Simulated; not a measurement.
Cs2BrCl6F: pressure series

The reference is Cs₂BrCl₆F (space group Fm-3m, No. 225; a cell from a computed database, its experimental status unchecked).

```xyz
10
Lattice="0.0000 5.0683 5.0683 5.0683 0.0000 5.0683 5.0683 5.0683 0.0000" Properties=species:S:1:pos:R:3 pbc="T T T"
Cs     2.5341     2.5341     2.5341
Cs     7.6024     7.6024     7.6024
Br     0.0000     0.0000     0.0000
Cl     7.6898     5.0683     5.0683
Cl     2.4468     5.0683     5.0683
Cl     5.0683     7.6898     5.0683
Cl     5.0683     2.4468     5.0683
Cl     5.0683     5.0683     7.6898
Cl     5.0683     5.0683     2.4468
F      5.0683     5.0683     5.0683
```

Cell and atoms are relaxed at each pressure.

All numbers come from PBEsol/PAW, without spin-orbit coupling.

Notes on the quantities. enthalpy: H = E + PV relative to the base's energy.

```json
[
 {"case": "base", "electron mass": "0.24 mₑ along k, 0.28 mₑ across (at L)", "volume per atom": "26.04 Å³", "band gap": "0.95 eV", "enthalpy": "–"},
 {"case": "pressure −2 GPa", "electron mass": "0.38 mₑ along k, 0.41 mₑ across (at L)", "volume per atom": "29.95 Å³", "band gap": "0.99 eV", "enthalpy": "-0.34 eV/atom"},
 {"case": "pressure −1 GPa", "electron mass": "0.28 mₑ along k, 0.32 mₑ across (at L)", "volume per atom": "27.36 Å³", "band gap": "0.97 eV", "enthalpy": "-0.17 eV/atom"},
 {"case": "pressure 0.3 GPa", "electron mass": "0.23 mₑ along k, 0.27 mₑ across (at L)", "volume per atom": "25.73 Å³", "band gap": "0.94 eV", "enthalpy": "+0.05 eV/atom"},
 {"case": "pressure 0.7 GPa", "electron mass": "0.23 mₑ along k, 0.26 mₑ across", "volume per atom": "25.35 Å³", "band gap": "0.93 eV", "enthalpy": "+0.11 eV/atom"},
 {"case": "pressure 1.5 GPa", "electron mass": "0.21 mₑ along k, 0.25 mₑ across (at L)", "volume per atom": "24.71 Å³", "band gap": "0.92 eV", "enthalpy": "+0.24 eV/atom"},
 {"case": "pressure 3 GPa", "electron mass": "0.19 mₑ along k, 0.23 mₑ across (at L)", "volume per atom": "23.75 Å³", "band gap": "0.90 eV", "enthalpy": "+0.46 eV/atom"},
 {"case": "pressure 5 GPa", "electron mass": "0.17 mₑ along k, 0.22 mₑ across (at L)", "volume per atom": "22.76 Å³", "band gap": "0.89 eV", "enthalpy": "+0.75 eV/atom"},
 {"case": "pressure 7.5 GPa", "electron mass": "0.16 mₑ along k, 0.21 mₑ across (at L)", "volume per atom": "21.81 Å³", "band gap": "0.88 eV", "enthalpy": "+1.10 eV/atom"},
 {"case": "pressure 10 GPa", "electron mass": "0.15 mₑ along k, 0.20 mₑ across", "volume per atom": "21.05 Å³", "band gap": "0.87 eV", "enthalpy": "+1.44 eV/atom"}
]
```

Load acts through the strain it causes; cell and atoms are relaxed under it. Masses are band curvatures over ±0.01 Å⁻¹ around the edge. Along k means along the line from Γ to the band edge. Whether these cells are dynamically stable was not tested. Competing high-pressure phases were not computed.
